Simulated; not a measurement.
## H on the 1x1 (110) surface of bcc W, one in a 2x2 cell, started at the site 'top W'

Method: PBE (plane waves to 420 eV, PAW).

Model: 17-atom slab, 6.6 Å thick at the start under the adsorbate (thin: gaps and levels are the slab's own), 6x6x1 mesh, Fermi-Dirac 0.1 eV, dipole correction, 8 atoms held, the rest relaxed; symmetry of the start imposed; no spin, no spin-orbit, no U, no dispersion correction. At the end it is bonded to W. In PBE this state lies 0.71 eV over the lowest of the starts that converged ('hollow W-W-W').

```yaml
adsorption energy against ½ H2(g): -0.083 eV
work_function_of_the_top_face: 5.19 eV
change_of_the_work_function: 0.37 eV
change_of_the_step_from_the_bottom_to_the_top_vacuum_level_against_the_clean_slab: 0.39 eV
energy_released_by_relaxation: 0.26 eV
height of the binding atom over the mean of the host atoms within 0.3 Å of the top one: 183.9 pm
nearest_host_atoms_of_the_binding_atom: W at 1.76 Å, W at 3.32 Å, W at 3.32 Å
largest_move_of_a_host_atom: 0.10 Å
cost: around 8 core-minutes (rough)
```

A negative adsorption energy means that the adsorbate is more stable on the surface than in its reference.
